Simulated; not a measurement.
LiCl (rock salt), {111} plane, cut in the gap of 1.49 Å between Cl and Li layers, slip along 1/2<110>. One fault in a tilted cell, atoms relaxed along the normal alone, height held. The relaxation kept the symmetry of its start, so a lower minimum of less symmetry isn't excluded. Γ-centred 8×8×2 mesh, Fermi-Dirac smearing of 0.05 eV. On the geometry relaxed with PBE (plane waves, PAW), PBE's highest fault energy of the shifts 1/6, 1/3, 1/2 and 2/3 is 0.33 J/m². Scalar-relativistic, no spin-orbit coupling.

Task: What does r2SCAN give on the same geometry, and which way does PBE differ? What does the single point cost against one with a GGA (PBEsol)?

Result: 0.37 J/m²: PBE lies below it by 11 %. The others differ from it by -29 % (LDA), -12 % (PBEsol). A single point costs roughly 2 times PBEsol's, in part because r2SCAN ran with plane waves to 500 eV and PBEsol to 420 eV. r2SCAN is a yardstick, not the exact value, and runs at PBE's lattice, where the bulk stands at -3.5 GPa in LDA, -1.6 GPa in PBEsol, -0.7 GPa in r2SCAN.
